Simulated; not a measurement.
Base system: BeSe in the zinc blende structure (space group F-43m, No. 216; a = 5.1778 Å). Axes: x, y, z lie along the cube axes.

The values are results of PBE, PAW, 420 eV (without spin-orbit coupling), not measurements.

Before the change:

The band gap is 2.67 eV. The valence-band top at Γ is 0.00, 0.00, 0.00 eV.

Now apply this change: biaxial strain +3.68 %, plane normal [111], relaxed out of plane (Cartesian); in-plane vectors clamped, the third vector and the atoms free.

**Question.** What happens to the band gap?

**Answer.** The band gap drops by 0.10 eV (2.67 eV → 2.57 eV).

**Question.** How does this affect the energy relative to the base?

**Answer.** The energy goes up by 24 meV/atom.

**Question.** How does this affect the valence-band top at Γ?

**Answer.** The valence-band top at Γ (three highest levels, from the VBM) goes from 0.00, 0.00, 0.00 eV to 0.00, -0.26, -0.26 eV.

**Question.** Predict the new out-of-plane strain.

**Answer.** The out-of-plane strain comes out as -1.35 %.

Gaps are Kohn–Sham eigenvalue differences; semilocal functionals usually give less than the measured gap. Whether these cells are dynamically stable was not tested.
